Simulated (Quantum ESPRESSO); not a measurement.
Worked example: relaxation of the atoms of SiS₂ (Ibam, lowered to C2 at the start by one displaced atom; 6 atoms in the cell) in Quantum ESPRESSO.

Method of the run: LDA (PZ), GBRV 1.5 ultrasoft (LDA) pseudopotentials (plane waves; Quantum ESPRESSO).

Input:

```fortran
&control
  calculation = 'relax'
  prefix = 'SiS2'
  outdir = './out'
  pseudo_dir = './'
  forc_conv_thr = 3.9e-05
/
&system
  ibrav = 0
  nat = 6
  ntyp = 2
  ecutwfc = 40
  ecutrho = 200
  occupations = 'smearing'
  smearing = 'fd'
  degauss = 0.000734986
/
&electrons
  conv_thr = 1e-10
  mixing_beta = 0.4
/
&ions
/
ATOMIC_SPECIES
Si    28.0850  si_lda_v1.uspp.F.UPF
S     32.0600  s_lda_v1.4.uspp.F.UPF
CELL_PARAMETERS angstrom
  -2.8603170000     4.8858980000     2.7604830000
   2.8603170000    -4.8858980000     2.7604830000
   2.8603170000     4.8858980000    -2.7604830000
ATOMIC_POSITIONS crystal
Si    0.7771690000    0.7771690000    0.0000000000
Si    0.2500000000    0.2500000000    0.0000000000
S     0.8847500000    0.7985600000    0.6833100000
S     0.1152500000    0.2014400000    0.3166900000
S     0.6152500000    0.2985600000    0.9138100000
S     0.3847500000    0.7014400000    0.0861900000
K_POINTS automatic
3 3 3  0 0 0
```

Output, abridged:

```
     Self-consistent Calculation

     iteration #  1     ecut=    40.00 Ry     beta= 0.40

     Threshold (ethr) on eigenvalues was too large:
     Diagonalizing with lowered threshold

     total energy              =    -115.85992759 Ry
     estimated scf accuracy    <       0.21550541 Ry

     iteration #  2     ecut=    40.00 Ry     beta= 0.40

     total energy              =    -115.85683243 Ry
     estimated scf accuracy    <       0.04492088 Ry

     iteration #  3     ecut=    40.00 Ry     beta= 0.40

     total energy              =    -115.87026514 Ry
     estimated scf accuracy    <       0.00373279 Ry

   [... 10 blocks of this kind left out ...]

     iteration # 14     ecut=    40.00 Ry     beta= 0.40

     total energy              =    -115.87137015 Ry
     estimated scf accuracy    <          5.3E-10 Ry

     iteration # 15     ecut=    40.00 Ry     beta= 0.40
     End of self-consistent calculation

     the Fermi energy is     2.6843 ev

!    total energy              =    -115.87137015 Ry
     estimated scf accuracy    <          3.6E-11 Ry
     smearing contrib. (-TS)   =       0.00000000 Ry
     internal energy E=F+TS    =    -115.87137015 Ry

     convergence has been achieved in  15 iterations

     Forces acting on atoms (cartesian axes, Ry/au):

     atom    1 type  1   force =     0.00000000    0.00000000   -0.14414029
     atom    2 type  1   force =     0.00000000    0.00000000    0.04955982
     atom    3 type  2   force =    -0.03419237   -0.03330495    0.02862381
     atom    4 type  2   force =     0.03419237    0.03330495    0.02862381
     atom    5 type  2   force =     0.00838342   -0.00567854    0.01866642
   [... lines left out ...]
     Total force =     0.174155     Total SCF correction =     0.000003
     the Fermi energy is     2.7077 ev
!    total energy              =    -115.89229058 Ry
     Total force =     0.000033     Total SCF correction =     0.000001
     bfgs converged in  16 scf cycles and  15 bfgs steps
     Final energy             =    -115.8922905830 Ry
   [... lines left out ...]
Si               0.2545239505        0.2545239505        0.0000000000
S                0.8875064045        0.8029384666        0.6813809680
S                0.1215574986        0.2061254365        0.3186190320
S                0.6216565049        0.3031127728        0.9157193984
S                0.3873933744        0.7059371065        0.0842806016
End final coordinates

   JOB DONE.
```

The run converged.  The full log also holds: “c_bands:  1 eigenvalues not converged”.

Summary of the result:
- Free energy E − TS: -1576.7949 eV
- Top of the valence band (on the code's own zero): 2.29 eV
- Gap on the k-point mesh: 2.78 eV
- Relaxation steps: 15

The starting cell comes from a database of computed structures (which also holds hypothetical and non-ambient phases and stackings), without a prior relaxation at this level. Its lattice was rescaled by up to half a per cent. For this run, on top of that: one atom moved by 0.15 angstrom.

Cost on one core of a shared machine: roughly 10 min.
